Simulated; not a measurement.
Take BN in the zinc blende structure (space group F-43m, No. 216; a = 3.606 Å) as the base.

Levels (PAW): PBEsol (420 eV, no SOC); HSE06 (420 eV, no spin-orbit coupling).

Its gap is 4.30 eV with PBEsol and 5.80 eV with HSE06.

It is then changed as follows: a fraction x = 0.667 of the B sites is given to Ga, ordered in a cell of 6 atoms (starting symmetry Imm2) and fully relaxed.

With PBEsol the gap becomes 2.70 eV.

Question: If the HSE06 correction stayed the same, what would the HSE06 gap be, and what does the HSE06 run give?

Answer: A rigid correction of +1.50 eV gives 4.20 eV. The HSE06 run gives 4.08 eV, so the correction itself changes by -0.12 eV.

Single points use the geometry relaxed with PBEsol. HSE06 gaps are upper bounds (no full band path). These are small ordered cells, not random alloys; other orderings at the same x differ. No phonon test of stability was made. This is not the structure that GaN has at room temperature and ambient pressure.
